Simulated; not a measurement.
Structure of amorphous Si₂₄O₅₃Nb₂ (periodic cell):

```
Nb2O53Si24
1.0
   10.78499     0.00000     0.00000
    0.00000    10.78499     0.00000
    0.00000     0.00000    10.78499
Si O Nb
24 53 2
Direct
  0.87383   0.14304   0.20377
  0.47093   0.43744   0.23073
  0.64341   0.07170   0.66080
  0.91613   0.41885   0.30833
  0.86833   0.69612   0.94637
  0.01944   0.65665   0.19282
  0.64999   0.52572   0.31847
  0.27497   0.27324   0.17589
  0.13349   0.07523   0.29886
  0.18540   0.88542   0.49611
  0.64600   0.51463   0.90508
  0.50422   0.73936   0.99752
  0.31840   0.67806   0.17931
  0.91406   0.77997   0.43764
  0.67992   0.31955   0.80419
  0.20347   0.45048   0.66024
  0.55571   0.78055   0.26846
  0.86861   0.93931   0.80981
  0.16960   0.28182   0.90411
  0.90713   0.19189   0.92773
  0.45768   0.88587   0.77580
  0.13782   0.31915   0.42038
  0.71092   0.99090   0.39016
  0.30708   0.70289   0.64021
  0.94818   0.06108   0.85967
  0.19228   0.14657   0.84521
  0.16864   0.68485   0.20224
  0.81988   0.83750   0.91256
  0.05250   0.80475   0.50014
  0.66999   0.07299   0.51121
  0.07490   0.53066   0.64070
  0.52211   0.98755   0.68608
  0.11247   0.17048   0.41526
  0.76092   0.59215   0.96927
  0.52824   0.60488   0.92898
  0.87395   0.68357   0.54870
  0.20329   0.38661   0.79777
  0.31616   0.55138   0.64156
  0.60743   0.48501   0.17401
  0.20563   0.35295   0.28761
  0.18543   0.97874   0.61092
  0.61846   0.21444   0.71257
  0.64149   0.67547   0.33935
  0.89265   0.28651   0.24317
  0.97255   0.87383   0.72247
  0.59455   0.91151   0.33349
  0.42395   0.29834   0.19748
  0.58952   0.77169   0.11998
  0.75490   0.00064   0.73358
  0.96307   0.70120   0.06158
  0.99970   0.06069   0.22796
  0.23686   0.12843   0.20069
  0.93941   0.64374   0.82273
  0.81631   0.26372   0.83335
  0.68300   0.46828   0.75895
  0.36053   0.53239   0.18996
  0.17874   0.74052   0.71661
  0.61790   0.36481   0.94008
  0.24540   0.31210   0.03271
  0.53787   0.84877   0.89876
  0.02358   0.28457   0.94800
  0.35829   0.73175   0.04243
  0.98549   0.51022   0.20983
  0.28837   0.77226   0.50542
  0.78542   0.47658   0.35851
  0.82450   0.89956   0.43244
  0.94055   0.73000   0.29946
  0.52402   0.45623   0.37598
  0.11337   0.89154   0.93309
  0.40571   0.75541   0.27910
  0.75936   0.08337   0.28122
  0.00760   0.39676   0.42656
  0.18534   0.94616   0.35677
  0.84068   0.14801   0.05622
  0.32973   0.94148   0.82480
  0.21457   0.35059   0.54657
  0.43375   0.75630   0.70050
  0.00761   0.69050   0.67217
  0.15940   0.97415   0.80379
```

Methods: PBE, scalar-relativistic without spin-orbit coupling; r2SCAN, scalar-relativistic without spin-orbit coupling; HSE06, scalar-relativistic without spin-orbit coupling. Neutral PBE cell, which sets geometry, pressure and energy: sampling: a 2×2×2 Γ-centred mesh; Fermi-Dirac width 0.02 eV; no spin polarisation. Exact exchange is cut at the faces of this 11 Å cell, which leaves hybrid gaps a finite-size error.

A CHGNet melt-quench gave the starting glass, which DFT then relaxed. O atoms were pushed apart under 1.9 Å during the dynamics, to hinder bonds among them. The hot cell started wider than the set density and was brought back towards it in steps. It is the lowest in DFT energy of 2 quenches. It is a model cell: composition and starting density were chosen by hand, and all elements were melted together. No dispersion term was used. Its density started from a set value of 2.40 and ended at 2.26 g/cm³. Cooling (nominally 480 K/ps over its main leg) ran many orders faster than in experiment, which tends to leave more defects and strain. Values belong to this one cell and scatter from quench to quench. The volume was free in the relaxation, at fixed shape.

Q: Give the pressure, the energy against reference phases and the spacing of the highest filled and lowest empty levels.

A: 
Pressure on a 2×2×2 Γ-centred mesh: 0.04 GPa
Largest force and stress component on that mesh (the relaxation ran on the zone centre alone): 0.03 eV/Å and 1.1 GPa
Energy relative to alpha cristobalite + Nb2O5 (C2/m) (lowest mix at this level among the phases computed, not always the ambient ones): 0.112 eV/atom
Gap between localised states on a 2×2×2 Γ-centred mesh (PBE): 3.36 eV
Gap between localised states at the zone centre (PBE): 3.37 eV
Gap between localised states at the zone centre (r2SCAN): 3.72 eV
Gap between localised states at the zone centre (HSE06): 4.85 eV
Distance between the nearest levels spread over more than a fifth of the atoms or a third of the atoms of their main element (six at least) (PBE, zone centre): 5.58 eV

Q: At PBE and the zone centre, how localised are the states just below and above the Fermi level (participation number: the atoms over which a state spreads)?

A: The highest filled state is spread over 3.1 atoms' worth, largest on O69, with weights by element (charge in smoothed Voronoi cells) O 0.94, Nb 0.05, Si 0.02. The lowest empty state is spread over 2.5 atoms' worth, largest on Nb78, with weights by element (charge in smoothed Voronoi cells) Nb 0.63, O 0.34, Si 0.03.

At PBE the levels at both edges of the gap are localised (band-tail or defect states), and the nearest spread-out levels lie 5.6 eV apart at the zone centre.

Neighbours within Si-Si 2.60 Å, Si-O 1.90 Å, Si-Nb 2.78 Å, O-O 1.58 Å, O-Nb 2.53 Å, Nb-Nb 3.12 Å count as bonded. Two cations that share two anions don't count as bonded, nor two that share one unless they lie closer than Si-Si 2.38 Å, Si-Nb 2.71 Å, Nb-Nb 3.04 Å.

Added carriers, by PBE, scalar-relativistic without spin-orbit coupling on the zone centre alone. Charged cells keep the cell fixed and stand in a uniform background, with no image correction, at a width of 0.01 eV; where the count is odd the moment is locked at 1 μB, unless the neutral cell bore moments. Each starts from the undistorted neutral geometry alone. PBE's self-interaction favours spread-out carriers, so it can miss traps that a hybrid finds.

Q: What happens at PBE when the cell takes an extra electron and the atoms relax?

A: Relaxation lowers the charged cell by 0.66 eV. The largest moves are O53 0.31 Å, O31 0.21 Å, O57 0.16 Å, O50 0.16 Å. The level that holds the added charge spreads over 2.3 atoms' worth, most on Nb78 (weight 0.64): a localised (trapped) carrier, which neighbours of that atom can share. Bonds formed: O57-Nb79. Made neutral again at that geometry, the cell lies +0.88 eV from the neutral start.

Q: What happens at PBE when the cell takes a hole and the atoms relax?

A: Relaxation lowers the charged cell by 0.56 eV. The largest moves are O26 0.26 Å, Nb79 0.26 Å, O69 0.23 Å, O60 0.18 Å. The level that was emptied spreads over 2.3 atoms' worth, most on O69 (weight 0.64): a localised (trapped) carrier, which neighbours of that atom can share. No bond crosses its cut-off with a change of over 0.15 Å (metal-metal contacts aside). Made neutral again at that geometry, the cell lies +1.18 eV from the neutral start.

A PBE run started with 1 μB on atoms that lack a bond or may hold spare charge lost its moments; other starts weren't tried.
